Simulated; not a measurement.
The parent structure is SnS in the GeS type structure (space group Pnma, No. 62; a = 10.912 Å, b = 3.953 Å, c = 4.112 Å).

The values are results of an electronic-structure code, PBEsol-D3(BJ), PAW, cutoff 420 eV, without spin-orbit coupling, not measurements.

Base values:

- Shortest interatomic distance = 2.611 Å
- Band gap = 0.30 eV

One thing is altered: cell and atoms relaxed at a pressure of 2.1 GPa.

Question: How does this affect the shortest interatomic distance and band gap?

Answer: The shortest interatomic distance decreases by 0.0176 Å to 2.594 Å; the band gap nearly closes, from 0.30 eV to about 0.01 eV on the k-points sampled.

Load acts through the strain it causes; cell and atoms are relaxed under it. Whether these cells are dynamically stable was not tested. The final runs are not spin-polarised. The zero or small gap of SnS under pressure 2.1 GPa can change with the level of theory.
